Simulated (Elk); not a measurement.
# Several settings converged on FePt (P4mm, 2 atoms in the cell)

```yaml
crystal:
  lattice:
    - [2.73360, 0.00000, 0.00000]
    - [0.00000, 2.73360, 0.00000]
    - [0.00000, 0.00000, 3.72855]
  atoms:
    - { symbol: Fe, position: [0.00000, 0.00000, 0.01341], spin: 3.0 }
    - { symbol: Pt, position: [0.50000, 0.50000, 0.50000] }
```
(The spins are starting values, not results.)

Base method: Elk 10.2.4 with PBE, all-electron FP-LAPW, Elk's shipped species files, default APW+lo basis.

Base settings: xctype = 20; spinpol = true; rgkmax = 7; stype = 3; swidth = 0.00367493 Ha; ngridk = 4 4 3; reducebf = 0.8; rmtscf = 0.87; nempty = 12 per atom; bfcmt = [[0.0, 0.0, -0.75], [0.0, 0.0, 0.0]].

**The density cutoff**

The second cell is the first with its lattice scaled by 0.98.

The mesh stays at the base's, so the ladder's end is converged at best in this setting alone.

Only quantities that move along the ladder and can be compared are tabulated.

```tsv
gmaxvr	free energy less the last step's (meV/atom)	energy of the compressed cell less the first (meV/atom)
5.4 1/bohr	-13.10	31.57
6.2 1/bohr	-13.22	31.69
6.9 1/bohr	-2.26	30.87
7.6 1/bohr	0.80	30.31
8.8 1/bohr	0.79	30.54
9.8 1/bohr	0.57	30.26
10.7 1/bohr	0.14	30.22
12.4 1/bohr	0.00	30.50
```

Coarsest gmaxvr that holds the free energy within 5 meV/atom of the last step, with all finer ones: 6.9 1/bohr; the step before is off by 13 meV/atom.

Coarsest gmaxvr that holds the energy of the compressed cell less the first within 1 meV/atom of the last step, with all finer ones: 6.9 1/bohr; the step before is off by 1.2 meV/atom.

The energy difference between the two cells stays within 1 meV/atom of the last step's from 6.9 1/bohr on, the total only from 7.6 1/bohr on: much of the error is common to both cells and cancels.

Elk raises gmaxvr to at least twice the plane-wave cutoff of the orbitals, so the step typed as 5.4 1/bohr ran at a higher value. Its agreement with 6.2 1/bohr (0.12 meV/atom in the free energy) is therefore no sign of convergence: both lie about 13 meV/atom from the last step.

**The setting lmaxapw**

The mesh stays at the base's, so the ladder's end is converged at best in this setting alone.

Only quantities that move along the ladder and can be compared are tabulated.

| lmaxapw | free energy less the last step's (meV/atom) |
|---|---|
| 6 | -72.13 |
| 7 | -28.71 |
| 9 | -1.93 |
| 10 | -0.22 |
| 12 | -0.03 |
| 14 | 0.00 |

Coarsest lmaxapw that holds the free energy within 5 meV/atom of the last step, with all finer ones: 9; the step before is off by 29 meV/atom.

On the base run: the starting cell has typed, rounded lattice constants, without a prior relaxation at this level. Its lattice was rescaled by up to half a per cent. One atom was moved a little off its site on purpose. The magnetic order is the one reached from the typed start; others were not searched systematically. Values depend on the basis (sphere radii, cutoffs, local orbitals), which need not be converged. Without a gap this mesh is coarse (it stands for a supercell whose shortest vector is 11 Å).

Left out of this page: 1 run of the series outside the window shown, repeating another row's setting, or not comparable.
